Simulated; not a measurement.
# Parameter sweep on Ta₆S (P1, 28 atoms in the cell)

```xyz
28
Lattice="7.0788 -2.6418 0.0000 7.0788 2.6418 0.0000 -6.9451 0.0000 13.0563" Properties=species:S:1:pos:R:3 pbc="T T T"
Ta     6.3897    -1.9257     2.4193
Ta     4.4014    -1.8556     4.3167
Ta     0.8386     1.8285    10.7455
Ta     2.8160     1.8785     8.7968
Ta     3.2657     0.9495     5.2608
Ta     7.3015     0.8632     1.2096
Ta     3.8457    -0.8746     7.8238
Ta    -0.0967    -0.8611    11.7854
Ta     6.4048     0.9457     4.0222
Ta     4.2652     0.8738     2.4203
Ta     0.8087    -0.9041     8.8575
Ta     2.9541    -1.0026    10.5765
Ta     8.7521    -0.4534     3.2566
Ta     1.9655    -0.5448     3.4023
Ta    -1.7965     0.4479     9.6776
Ta     5.3235     0.5630     9.8626
Ta     8.7517     0.6736     5.9440
Ta     1.8919     0.8393     0.5737
Ta    -1.5175    -0.7721     7.1157
Ta     5.3051    -0.7549    12.5431
S      5.2445    -0.4767     0.5856
S      5.4461    -0.4146     5.9401
S      2.0477     0.3975    12.4294
S      1.9190     0.3881     7.1332
Ta     0.1255     0.8251     5.2143
Ta    10.5018     0.8764     1.2845
Ta     7.0213    -0.8416     7.9236
Ta    -3.2007    -0.6686    11.6670
```

Base run A: the program with LDA (PW92), default PAW files made with PBE, self-consistent single point.

Its settings: kpoints.mp_grid.grid = 3 3 1; hamiltonian.xc = lda; hamiltonian.pseudopotentials = {kind: paw} (the program's default PAW files); scf.occupations.method = cold; scf.occupations.width = 0.1 eV.

The starting cell comes from a database of published, mostly measured structures (it also holds non-ambient and calculated ones), without a prior relaxation at this level. Its atoms were displaced at random from the sites of space group no. 15. Spin polarisation is off. In the base run, with a pressure of about -6 GPa the cell is away from its equilibrium volume at this level. In the base run, forces exceed 1 eV/Å. The program's pressure includes its estimate of the finite-basis (Pulay) stress. Without a gap this mesh is coarse (it stands for a supercell whose shortest vector is 15 Å).

ΔF is the free energy per atom less that of run A. 

Run A gave: pressure (GPa) -6.33; largest force (eV/Å) 2.998; iterations 7.

Runs:
- B: scf.mixing.preconditioner: default (the program chose Kerker) → none
- C: scf.mixing.preconditioner: default (the program chose Kerker) → kerker
- D: scf.mixing.preconditioner: default (the program chose Kerker) → kerker_dos
- E: scf.mixing.preconditioner: default (the program chose Kerker) → resta; scf.mixing.eps_inf: default → 10
- F: scf.mixing.preconditioner: default (the program chose Kerker) → ldos
- G: scf.mixing.preconditioner: default (the program chose Kerker) → local_kerker
- H: scf.mixing.preconditioner: default (the program chose Kerker) → kerker; scf.mixing.q_tf: default → 0.2
- I: scf.mixing.preconditioner: default (the program chose Kerker) → kerker; scf.mixing.q_tf: default → 0.5
- J: scf.mixing.preconditioner: default (the program chose Kerker) → kerker; scf.mixing.q_tf: default → 1.5

Q: Which runs reach the base run's state, and which is quickest in iterations?

A: Runs B, C, D, E, F, G, H, I, J gave the same state as A (within 1 meV/atom). The fewest iterations to that state were 7 (A); the most were 20.

```json
[
 {"run": "A", "ΔF (meV/atom)": "0.00", "pressure (GPa)": "-6.33", "largest force (eV/Å)": "2.998", "iterations": "7"},
 {"run": "B", "ΔF (meV/atom)": "0.00", "pressure (GPa)": "-6.33", "largest force (eV/Å)": "2.998", "iterations": "20"},
 {"run": "C", "ΔF (meV/atom)": "0.00", "pressure (GPa)": "-6.33", "largest force (eV/Å)": "2.998", "iterations": "9"},
 {"run": "D", "ΔF (meV/atom)": "0.00", "pressure (GPa)": "-6.33", "largest force (eV/Å)": "2.998", "iterations": "9"},
 {"run": "E", "ΔF (meV/atom)": "0.00", "pressure (GPa)": "-6.33", "largest force (eV/Å)": "2.998", "iterations": "11"},
 {"run": "F", "ΔF (meV/atom)": "0.00", "pressure (GPa)": "-6.33", "largest force (eV/Å)": "2.998", "iterations": "9"},
 {"run": "G", "ΔF (meV/atom)": "0.00", "pressure (GPa)": "-6.33", "largest force (eV/Å)": "2.998", "iterations": "11"},
 {"run": "H", "ΔF (meV/atom)": "0.00", "pressure (GPa)": "-6.33", "largest force (eV/Å)": "2.998", "iterations": "19"},
 {"run": "I", "ΔF (meV/atom)": "0.00", "pressure (GPa)": "-6.33", "largest force (eV/Å)": "2.998", "iterations": "18"},
 {"run": "J", "ΔF (meV/atom)": "0.00", "pressure (GPa)": "-6.33", "largest force (eV/Å)": "2.998", "iterations": "10"}
]
```

Keys are those of the program.
